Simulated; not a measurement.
A geometry from early in the relaxation of monolayer 1T PtS2 under -4 % biaxial strain.

Host crystal: monolayer 1T PtS2, with a band gap (PBE, scalar-relativistic without spin-orbit coupling).

```xyz
3
Lattice="3.4323 0.0000 0.0000 -1.7162 2.9725 0.0000 0.0000 0.0000 21.5000" Properties=species:S:1:pos:R:3 pbc="T T T"
Pt     0.0000     0.0000    10.7500
S      0.0000     1.9817    11.9780
S      1.7162     0.9908     9.5220
```

Model: 3-atom slab, 12x12x1 mesh, Fermi-Dirac 0.025 eV, dipole correction, one frame; start symmetry kept, larger cells not searched; no spin, no spin-orbit, no U.

Task: Which of the free atoms feel forces over three tenths of the largest with PBE, and what are they?

Result: 

```json
[
 {"atom": "S2", "Fx (eV/Å)": "0.00", "Fy": "0.00", "Fz": "1.21"},
 {"atom": "S3", "Fx (eV/Å)": "0.00", "Fy": "0.00", "Fz": "-1.21"}
]
```
